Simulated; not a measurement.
We look at the formation energy of Ba4Al6SO16 (I-43m) from the elements. Reaction: S (Fddd) + 4 Ba (bcc) + 6 Al (fcc) + 8 O2 (gas) → Ba4Al6SO16 (I-43m). Negative: the products are lower in energy. The value is per atom of the solid.

Ba4Al6SO16 (I-43m), 27 atoms in the cell; this is a cell whose start was taken from, or built on, an entry of a structure database, and that this text hasn't matched to a measured one, k-point mesh 5×5×5 on the run's own vectors.
```
Al6Ba4O16S
1.0
   -4.78509     4.78509     4.78509
    4.78509    -4.78509     4.78509
    4.78509     4.78509    -4.78509
Ba Al S O
4 6 1 16
Direct
  0.59655   0.00000   0.00000
  0.40345   0.40345   0.40345
  0.00000   0.00000   0.59655
  0.00000   0.59655   0.00000
  0.50000   0.75000   0.25000
  0.25000   0.75000   0.50000
  0.50000   0.25000   0.75000
  0.75000   0.25000   0.50000
  0.25000   0.50000   0.75000
  0.75000   0.50000   0.25000
  0.00000   0.00000   0.00000
  0.67963   0.36999   0.00000
  0.69036   0.32037   0.32037
  0.63001   0.63001   0.30964
  0.00000   0.67963   0.36999
  0.36999   0.67963   0.00000
  0.00000   0.36999   0.67963
  0.32037   0.32037   0.69036
  0.30964   0.63001   0.63001
  0.32037   0.69036   0.32037
  0.36999   0.00000   0.67963
  0.67963   0.00000   0.36999
  0.63001   0.30964   0.63001
  0.81892   0.81892   0.81892
  0.00000   0.00000   0.18108
  0.00000   0.18108   0.00000
  0.18108   0.00000   0.00000
```

S (Fddd), 32 atoms in the cell, k-point mesh 4×4×4 on the run's own vectors. Conventional cell: a = 10.321 Å, b = 12.692 Å, c = 24.375 Å, α = β = γ = 90.00°.

Ba (bcc, Im-3m), 1 atom in the cell, k-point mesh 18×18×18 on the run's own vectors. Conventional cell: a = b = c = 4.922 Å, α = β = γ = 90.00°.

Al (fcc, Fm-3m), 1 atom in the cell, k-point mesh 26×26×26 on the run's own vectors. Conventional cell: a = 3.9834 Å, b = 3.9834 Å, c = 3.9834 Å, α = 90.00°, β = 90.00°, γ = 90.00°.

An isolated O2 molecule (triplet) in a box of 11 × 11 × 13 Å.

All numbers come from an electronic-structure code, plane waves with PAW, the program's default PAW set, cutoff 500 eV. The structures are at rest with PBE+D3(BJ); other levels are single points on them. Neutral cells; Fermi-Dirac smearing of at most 0.10 eV in the solids, energies taken to zero width. The lattices are those relaxed with PBE+D3(BJ), so at other levels the solids can be strained, which adds to the spread. Larger cells are relaxed from a start prepared with the learned potential CHGNet, on a coarser mesh till forces fall under 0.03 eV/Å, which some starts already meet. A dispersion term (D3(BJ), or D4 for r2SCAN) was computed beside these levels and is taken off wherever the name lacks it. Static lattices, no vibrational contributions. The structures are the rest points that the relaxations reached, not proven lowest. The runs are scalar-relativistic, without spin-orbit coupling.

Question: Estimate the value that r2SCAN+D4 returns for this input.

Answer: -3.15 eV/atom, for S (Fddd) + 4 Ba (bcc) + 6 Al (fcc) + 8 O2 (gas) → Ba4Al6SO16 (I-43m).

Question: What do the other levels give, and how wide is the spread?

Answer: 
```csv
Level,value (eV/atom),less r2SCAN+D4
r2SCAN,-3.13,0.02
```

The levels shown span 0.02 eV/atom, from r2SCAN+D4 (-3.15) to r2SCAN (-3.13).
